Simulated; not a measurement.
This concerns the formation energy of AlZnInO4 (R3m) from the elements. Reaction: Zn (hcp) + In (I4/mmm) + Al (fcc) + 2 O2 (gas) → AlZnInO4 (R3m). A negative value means that the right-hand side lies lower. The value is per atom of the solid.

AlZnInO4 (R3m), 7 atoms in the cell; this is a structure built by hand that this text hasn't matched to a measured one, k-point mesh 12×12×12 on the run's own vectors.
```
CELL_PARAMETERS angstrom
     -1.63507     2.83202     0.00000
     -3.27014     0.00000     0.00000
     -1.63507     0.94401     8.59642
ATOMIC_POSITIONS crystal
  In 0.00447 0.00447 0.98658
  Al 0.78718 0.78718 0.63847
  Zn 0.21839 0.21839 0.34483
  O  0.86050 0.86050 0.41851
  O  0.12040 0.12040 0.63880
  O  0.71409 0.71409 0.85772
  O  0.29497 0.29497 0.11510
```

Zn (hcp, P6₃/mmc), 2 atoms in the cell, k-point mesh 30×30×12 on the run's own vectors. Conventional cell: a = 2.6183 Å, b = 2.6183 Å, c = 4.8027 Å, α = 90.00°, β = 90.00°, γ = 120.00°.

In (I4/mmm), 1 atom in the cell, k-point mesh 24×24×24 on the run's own vectors. Conventional cell: a = 3.3743 Å, b = 3.3743 Å, c = 4.5822 Å, α = 90.00°, β = 90.00°, γ = 90.00°. This relaxed cell is flattened along c compared with fcc (c/a below √2), whereas real indium is stretched along c.

Al (fcc, Fm-3m), 1 atom in the cell, k-point mesh 26×26×26 on the run's own vectors. Conventional cell: a = 3.983 Å, b = 3.983 Å, c = 3.983 Å, α = 90.00°, β = 90.00°, γ = 90.00°.

An isolated O2 molecule (triplet) in a box of 11 × 11 × 13 Å.

All numbers come from an electronic-structure code, plane waves with PAW, the program's default PAW set, cutoff 420 eV, 500 eV for r2SCAN. The structures are at rest with PBE+D3(BJ); other levels are single points on them. HSE06 runs on coarser k-point meshes, mended by the PBE difference between the two meshes. Some cells are metallic or hold partly filled levels, where a hybrid on a coarse mesh is less sure. Neutral cells; Fermi-Dirac smearing of at most 0.10 eV in the solids, energies taken to zero width. The lattices are those relaxed with PBE+D3(BJ), so at other levels the solids can be strained, which adds to the spread. A dispersion term (D3(BJ), or D4 for r2SCAN) was computed beside these levels and is taken off wherever the name lacks it. Static lattices, no vibrational contributions. Cells are local rest points, mostly with their start's symmetry. The runs are scalar-relativistic, without spin-orbit coupling.

Task: What value does PBE give?

Result: -2.01 eV/atom, for Zn (hcp) + In (I4/mmm) + Al (fcc) + 2 O2 (gas) → AlZnInO4 (R3m).

Task: How does the value move with the functional?

Result: 
| Method | value (eV/atom) | less PBE |
|---|---|---|
| r2SCAN | -2.29 | -0.28 |
| r2SCAN+D4 | -2.33 | -0.32 |
| HSE06 | -2.14 | -0.13 |

The levels span 0.32 eV/atom, from r2SCAN+D4 (-2.33) to PBE (-2.01).
